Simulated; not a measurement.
Consider Ge in the diamond structure (space group Fd-3m, No. 227; a = 5.7617 Å). Axes: x, y, z lie along the cube axes.

Computed with PBE, PAW, 420 eV (scalar-relativistic without spin-orbit coupling).

Base values:

The shortest interatomic distance is 2.495 Å, the pressure comes out as 0.0 GPa and the band gap comes out as zero.

Perturbation: a pure shear with ε_xy = ε_yx = 0.0057; the atoms relax in the strained cell.

Question: What does the calculation give for the energy relative to the base after the change?

Answer: The energy goes up by 0.5 meV/atom.

Question: What happens to the shortest interatomic distance?

Answer: The shortest interatomic distance decreases by 0.004 Å, from 2.495 Å to 2.491 Å.

Question: Predict the new pressure.

Answer: The pressure (mean of the normal stresses, compression positive) remains 0.0 GPa.

Question: What does the calculation give for the band gap after the change?

Answer: The band gap remains zero.

Stability against distortions was not tested. A zero or small gap of Ge can be the functional's error rather than a property of the material.
